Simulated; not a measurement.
A structure of Ir-slab on Al2O3(0001)-slab (a run towards one local minimum of the spacing) (the planes next to the gap being Al below and Ir above; layers strained to one cell) off equilibrium:

```
CELL_PARAMETERS angstrom
      4.87103     0.00000     0.00000
     -2.43552     4.21844     0.00000
      0.00000     0.00000    35.10800
ATOMIC_POSITIONS crystal
  Al 0.00000 0.00000 0.31866
  Al 0.66667 0.33333 0.25635
  Al 0.33333 0.66667 0.30460
  Al 0.66667 0.33333 0.36691
  O  0.69380 0.00000 0.28048
  O  0.30620 0.30620 0.28048
  O  0.63953 0.66667 0.34279
  O  0.33333 0.97286 0.34279
  O  0.02714 0.36047 0.34279
  O  0.00000 0.69380 0.28048
  Al 0.66667 0.33333 0.44328
  Al 0.33333 0.66667 0.38097
  Al 0.00000 0.00000 0.42922
  Al 0.33333 0.66667 0.49153
  O  0.36047 0.33333 0.40510
  O  0.97286 0.63953 0.40510
  O  0.30620 0.00000 0.46740
  O  0.00000 0.30620 0.46740
  O  0.69380 0.69380 0.46740
  O  0.66667 0.02714 0.40510
  Ir 0.33333 0.33333 0.55419
  Ir 0.66667 0.00000 0.55419
  Ir 0.00000 0.66667 0.55419
  Ir 0.00000 0.00000 0.61734
  Ir 0.33333 0.66667 0.61734
  Ir 0.66667 0.33333 0.61734
  Ir 0.00000 0.33333 0.68049
  Ir 0.33333 0.00000 0.68049
  Ir 0.66667 0.66667 0.68049
  Ir 0.33333 0.33333 0.74364
  Ir 0.66667 0.00000 0.74364
  Ir 0.00000 0.66667 0.74364
```

The numbers are results of PBE+D3(BJ) (plane waves to 420 eV, PAW), not measurements. No spin–orbit coupling. Its k-point mesh 8×8×1, Fermi–Dirac width 0.05 eV. A dipole correction is on.

### Question
What forces act on the atoms (eV/Å, in the order given)?

### Answer
```
atom      Fx      Fy      Fz
----  ------  ------  ------
Al1    0.000   0.000  -1.718
Al2    0.000   0.000   6.765
Al3    0.000   0.000  -0.722
Al4    0.000   0.000  -0.051
O5    -1.888   0.583  -1.228
O6     1.450   1.344  -1.228
O7    -0.010   0.154   0.050
O8    -0.128  -0.086   0.050
O9     0.138  -0.068   0.050
O10    0.439  -1.927  -1.228
Al11   0.000   0.000   0.822
Al12   0.000   0.000   0.282
Al13   0.000   0.000   1.962
Al14   0.000   0.000  -3.564
O15   -0.001   0.000  -0.234
O16    0.000   0.001  -0.234
O17    1.480  -0.235   0.336
O18   -0.537   1.399   0.336
O19   -0.944  -1.164   0.336
O20    0.001   0.000  -0.234
Ir21   0.063  -0.161   0.530
Ir22   0.108   0.135   0.530
Ir23  -0.171   0.026   0.530
Ir24   0.000   0.000   0.468
Ir25   0.000   0.000  -0.196
Ir26   0.000   0.000   0.328
Ir27   0.005   0.018  -0.083
Ir28   0.013  -0.013  -0.083
Ir29  -0.018  -0.005  -0.083
Ir30  -0.009   0.027  -0.831
Ir31  -0.019  -0.022  -0.831
Ir32   0.028  -0.006  -0.831
```
